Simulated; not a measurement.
A short convergence ladder for BN (R3m, 2 atoms in the cell)

```
CELL_PARAMETERS angstrom
      0.00000     1.79846     1.79846
      1.79846     0.00000     1.79846
      1.79846     1.79846     0.00000
ATOMIC_POSITIONS crystal
  B  0.00803 0.00803 0.00803
  N  0.25000 0.25000 0.25000
```

Base method: PBE (plane waves, PAW).

Base settings: basis.ecutwfc = 30.9 Ry; kpoints.mp_grid.grid = 12 12 12; hamiltonian.xc = pbe; hamiltonian.pseudopotentials = {kind: paw} (the program's default PAW files); scf.occupations.method = fermi_dirac; scf.occupations.width = 0.0015 Ry.

**The width of Fermi-Dirac smearing**

The mesh stays at the base's, so the ladder's end is converged at best in this setting alone.

Only quantities that move along the ladder and can be compared are tabulated.

| scf.occupations.width | free energy less the last step's (meV/atom) | pressure (GPa) | largest difference of a force vector from the last step's (eV/Å) |
|---|---|---|---|
| 0.0735 Ry | -19.36 | 10.98 | 0.056 |
| 0.0367 Ry | -0.32 | 9.80 | 0.003 |
| 0.0147 Ry | 0.00 | 9.78 | 0.000 |
| 0.0073 Ry | 0.00 | 9.78 | 0.000 |

Widest scf.occupations.width that holds the forces within 0.01 eV/Å of the last step, with all finer ones: 0.0367 Ry; the step before is off by 0.056 eV/Å.

Widest scf.occupations.width that holds the free energy within 0.5 meV/atom of the last step, with all finer ones: 0.0367 Ry; the step before is off by 19 meV/atom.

Widest scf.occupations.width that holds the pressure within 0.2 GPa of the last step, with all finer ones: 0.0367 Ry; the step before is off by 1.2 GPa.

On the base run: the starting cell has typed, rounded lattice constants, without a prior relaxation at this level. Its lattice was rescaled by up to half a per cent. One atom was moved a little off its site on purpose. In the base run, with a pressure of about 10 GPa the cell is away from its equilibrium volume at this level. In the base run, forces exceed 1 eV/Å. The program's pressure includes its estimate of the finite-basis (Pulay) stress.

Keys are those of the program.
